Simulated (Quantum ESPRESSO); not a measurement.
# Sensitivity of a calculation on Mg7Si4O16 (C2, 27 atoms in the cell) to its settings

```cif
data_Mg7O16Si4
_chemical_formula_sum 'Mg7 Si4 O16'
_space_group_name_H-M_alt 'P 1'
_space_group_IT_number 1
_cell_length_a 7.70732
_cell_length_b 7.70732
_cell_length_c 5.68408
_cell_angle_alpha 110.132
_cell_angle_beta 110.132
_cell_angle_gamma 99.860
loop_
_space_group_symop_operation_xyz
  'x, y, z'
loop_
_atom_site_label
_atom_site_type_symbol
_atom_site_fract_x
_atom_site_fract_y
_atom_site_fract_z
_atom_site_occupancy
Mg1 Mg 0.51983 0.01251 0.00245 1
Mg2 Mg 0.98749 0.48017 0.99755 1
Mg3 Mg 0.71878 0.72324 0.96286 1
Mg4 Mg 0.27676 0.28122 0.03714 1
Mg5 Mg 0.13972 0.86028 0.50000 1
Mg6 Mg 0.87712 0.12288 0.50000 1
Mg7 Mg 0.12544 0.87456 0.00000 1
Si1 Si 0.23678 0.49690 0.61930 1
Si2 Si 0.50310 0.76322 0.38070 1
Si3 Si 0.76230 0.51398 0.39526 1
Si4 Si 0.48602 0.23770 0.60474 1
O1 O 0.73943 0.28041 0.27938 1
O2 O 0.71959 0.26057 0.72062 1
O3 O 0.25680 0.73224 0.75032 1
O4 O 0.26776 0.74320 0.24968 1
O5 O 0.97693 0.95887 0.23339 1
O6 O 0.04113 0.02307 0.76661 1
O7 O 0.46276 0.46492 0.71665 1
O8 O 0.53508 0.53724 0.28335 1
O9 O 0.60357 0.85597 0.71899 1
O10 O 0.14403 0.39643 0.28101 1
O11 O 0.38183 0.12693 0.74839 1
O12 O 0.87307 0.61817 0.25161 1
O13 O 0.12443 0.37961 0.74837 1
O14 O 0.62039 0.87557 0.25163 1
O15 O 0.87288 0.62364 0.73823 1
O16 O 0.37636 0.12712 0.26177 1
```

Base run A: LDA (PZ), GBRV 1.5 ultrasoft (LDA) pseudopotentials in Quantum ESPRESSO, self-consistent single point.

Its settings: ecutwfc = 40 Ry; ecutrho = 200 Ry; occupations = smearing; smearing = marzari-vanderbilt; degauss = 0.0073499 Ry; potentials = {Mg: mg_lda_v1.4.uspp.F.UPF, Si: si_lda_v1.uspp.F.UPF, O: o_lda_v1.2.uspp.F.UPF}; K_POINTS = automatic 3 3 4 1 1 1; conv_thr = 1e-08 Ry.

The starting cell comes from a database of computed structures (which also holds hypothetical and non-ambient phases and stackings), without a prior relaxation at this level. In the base run, with a pressure of about -10 GPa the cell is away from its equilibrium volume at this level. The run gives no clean gap (levels at the Fermi energy touch, overlap or are partly filled at this smearing): with one Mg too few for Mg2SiO4, the cell lacks two electrons to fill the O 2p bands. All runs are without spin polarisation, so a magnetic state of these holes was not tried.

ΔF is the free energy per atom less that of run A. A dash stands where there is no value to compare (another energy zero or no entropy term, no result, no spin, no clean gap, or a mesh too coarse for one). Absolute energies have different zeros for different potentials, functionals, Hubbard and dispersion terms and are not compared across them.

Run A gave: pressure (GPa) -9.50; largest force (eV/Å) 0.396; k-points 12; valence electrons 182.

Runs:
- B: K_POINTS: automatic 3 3 4 1 1 1 → automatic 4 4 6 1 1 1
- C: ecutwfc: 40 Ry → 32 Ry; ecutrho: 200 Ry → 160 Ry
- D: degauss: 0.0073499 Ry → 0.02205 Ry
- E: conv_thr: 1e-08 Ry → 7.3e-05 Ry
- F: ecutrho: 200 Ry → 120 Ry
- G: ecutwfc: 40 Ry → 55 Ry; ecutrho: 200 Ry → 440 Ry; pseudopotentials: {Mg: mg_lda_v1.4.uspp.F.UPF, Si: si_lda_v1.uspp.F.UPF, O: o_lda_v1.2.uspp.F.UPF} → {Mg: Mg.pbe-n-kjpaw_psl.0.3.0.UPF, Si: Si.pbe-n-rrkjus_psl.1.0.0.UPF, O: O.pbe-n-kjpaw_psl.0.1.UPF}; input_dft: default → wc [Wu-Cohen GGA]
- H: ecutwfc: 40 Ry → 85 Ry; ecutrho: 200 Ry → default; pseudopotentials: {Mg: mg_lda_v1.4.uspp.F.UPF, Si: si_lda_v1.uspp.F.UPF, O: o_lda_v1.2.uspp.F.UPF} → {Mg: Mg.upf, Si: Si.upf, O: O.upf} [PseudoDojo standard norm-conserving, LDA (PW92)]
- I: mixing_beta: default → 0.2; mixing_mode: default → local-TF
- J: diagonalization: default → rmm-paro

### Question
What does run D change against A?

### Answer
The free energy goes up by 2.6 meV/atom, the pressure hardly changes (-9.50 to -9.58 GPa) and the largest force goes from 0.396 to 0.379 eV/Å.

### Question
What does run H change against A?

### Answer
The pressure goes from -9.50 to -10.59 GPa and the largest force goes from 0.396 to 0.557 eV/Å.

```csv
run,ΔF (meV/atom),pressure (GPa),largest force (eV/Å),k-points,valence electrons
A,0.00,-9.50,0.396,12,182
B,0.05,-9.50,0.392,30,182
C,42.5,-16.19,0.400,12,182
D,2.6,-9.58,0.379,12,182
E,0.03,-9.31,0.410,12,182
F,-0.07,-9.51,0.395,12,182
G,–,-4.26,0.206,12,126
H,–,-10.59,0.557,12,182
I,0.00,-9.50,0.396,12,182
J,0.00,-9.50,0.396,12,182
```
